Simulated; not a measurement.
**Step by step: surface energy of the Ga(010) slab, the mean of its two faces**

Subject: the surface energy of the Ga(010) slab, the mean of its two faces. Reaction: 16 Ga (Cmce) → cell A.

A: a slab of Ga (Cmce) cut along (010), 16 atoms, square cell of 4.58 Å (21.0 Å²), symmetry Pbcm, 13.9 Å thick under 16 Å of vacuum, in-plane vectors held at the crystal's; planes from bottom to top: Ga2 × 8; all atoms within 0.5 Å of the crystal's sites, so no reconstruction; spin state with PBE: run without spin.

The program with PAW potentials; structures come from PBE relaxations, nuclei static, no net charge. The program runs with its default PAW set. Other levels take these structures. The lattices are those relaxed with PBE, so at other levels the solids can be strained, which adds to the spread. Larger cells are relaxed on a coarser mesh till forces fall under 0.03 eV/Å, which some starts already meet. A dispersion term (D3(BJ), or D4 for r2SCAN) was computed beside these levels and is taken off wherever the name lacks it.

Total energies of the cells in eV, at zero smearing width. They compare only within one column; the weights balance every element.

```csv
cell,atoms,weight,r2SCAN,LDA
A: Ga(010) slab,16,+1,-60641.37152,-59308.05535
Ga (Cmce),4,−4,-15161.01510,-14827.77328
```

r2SCAN: (-60641.37152) − 4 × (-15161.01510) = 2.6889 eV; dividing by 2 × 20.998 Å² and converting at 16.022 J/m² per eV/Å² gives 1.03 J/m².

LDA: (-59308.05535) − 4 × (-14827.77328) = 3.0378 eV; dividing by 2 × 20.998 Å² and converting at 16.022 J/m² per eV/Å² gives 1.16 J/m².
